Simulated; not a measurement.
## Response to strain in Al2CdS4

Consider Al2CdS4 (space group I-4, No. 82).

```
CELL_PARAMETERS angstrom
     -2.76063     2.76063     5.07689
      2.76063    -2.76063     5.07689
      2.76063     2.76063    -5.07689
ATOMIC_POSITIONS crystal
  Al 0.50000 0.50000 0.00000
  Al 0.25000 0.75000 0.50000
  Cd 0.00000 0.00000 0.00000
  S  0.40417 0.86393 0.99603
  S  0.86790 0.40814 0.00397
  S  0.13607 0.13210 0.54024
  S  0.59186 0.59583 0.45976
```

Strains are applied to the cell and any free atomic positions relax.

The values are results of PBEsol (plane waves to 420 eV, PAW, scalar-relativistic without spin-orbit coupling), not measurements.

Notes on the quantities. energy relative to the base: free energy F.

| variant | energy relative to the base | electron mass | gap character | largest internal atomic displacement |
|---|---|---|---|---|
| base | 0 meV/atom | 0.36 mₑ along c, 0.23 mₑ across (at Γ) | indirect, k = (0.222, -0.222, 1/3) in the run's primitive reciprocal basis → Γ | – |
| isotropic strain −2.25 % | +14 meV/atom | 2.6 mₑ along c, 0.23 mₑ across (at Γ) | direct at Γ | 0.078 Å |
| isotropic strain −1.50 % | +5.9 meV/atom | 0.63 mₑ along c, 0.23 mₑ across (at Γ) | direct at Γ | 0.053 Å |
| isotropic strain −0.75 % | +1.4 meV/atom | 0.44 mₑ along c, 0.23 mₑ across (at Γ) | indirect, k = (0.111, 1/3, -1/3) in the run's primitive reciprocal basis → Γ | 0.027 Å |

The k-points given for the gap are points of a Γ-centred 9×9×9 mesh, so the true valence-band maximum can lie between them, and a small change in a flat band can move it from one point to another. Masses are band curvatures over ±0.01 Å⁻¹ around the edge. Stability against distortions was not tested.

The program is a code for electronic structure.
